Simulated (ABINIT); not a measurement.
# σyy against uniaxial strain in zinc-blende GaAs (space group 216): C12 (ABINIT, LDA)

```
GaAs
1.0
    0.00000     2.80073     2.80073
    2.75872     0.00000     2.80073
    2.75872     2.80073     0.00000
Ga As
1 1
Direct
  0.00000   0.00000   0.00000
  0.75000   0.75000   0.75000
```

Method: LDA (PW92), norm-conserving pseudopotentials (PseudoDojo nc-sr-04 LDA standard) (plane waves; ABINIT 10.0.3). Settings: pseudos = [Ga.upf, As.upf]; ecut = 52 Ha; occopt = 3; tsmear = 0.01 eV; ngkpt = 12 12 12; nshiftk = 1; shiftk = 0 0 0; potentials = PseudoDojo nc-sr-04 LDA standard; nband = 19; kptopt = 1; nstep = 100; toldfe = 1e-09 Ha. The cell above is the first row's. The rows stretch one cube axis (x) by the strain ε and hold the other two. Stress is positive in tension. In all rows fractional positions and the k mesh are held.

| ε (%) | σyy (GPa) |
|---|---|
| -1.5 | ? |
| -1.0 | -0.55 |
| -0.5 | -0.27 |
| 0.0 | 0.00 |
| 0.5 | 0.26 |
| 1.0 | 0.51 |
| 1.5 | 0.75 |
| 2.0 | 0.98 |

Taking a parabola for σyy over the 7 complete rows: Least squares gives σyy = 0.000 + 0.5300·ε - 0.0200·ε². Residuals (row less fit): 0.000, 0.000, 0.000, 0.000, 0.000, 0.000, 0.000; standard error 0.000 (degrees of freedom: 4). The slope at ε = 0, 0.5300 GPa per cent, gives C12 ≈ 100 × 0.5300 = 53 GPa, for the static lattice.

### Question
What does the fit predict for σyy at ε = -1.5?

### Answer
σyy = 0.000 + 0.5300 × (-1.5) - 0.0200 × (-1.5)² = -0.840 GPa. The calculation gives -0.85 GPa, 0.01 GPa below the prediction. That is one unit of the last printed digit, so the rounding of the rows alone could account for it. The row lies outside the fitted rows, so this is an extrapolation.

Carrying the step between the two nearest rows on in a straight line would have given -0.83, off by 0.02; series whose last step already gives the withheld value aren't shown. The reference cell has the volume at which an earlier scan in this program and functional put its minimum by a fit. The runs keep the symmetry of the cell, so they don't test it for distortions. The unstrained cell stands at a pressure of 0.00 GPa, and the constants belong to that pressure. By symmetry this strain leaves no force on the atoms; the largest in the rows is 0.000 eV/Å. Cutoffs and mesh are single choices, not tested for convergence of this quantity. Series with a scatter that would blur these digits, or in which a gap closes, are not shown. Strain series were run only where this level's volume lies within 10 % of a first guess from the measured size.
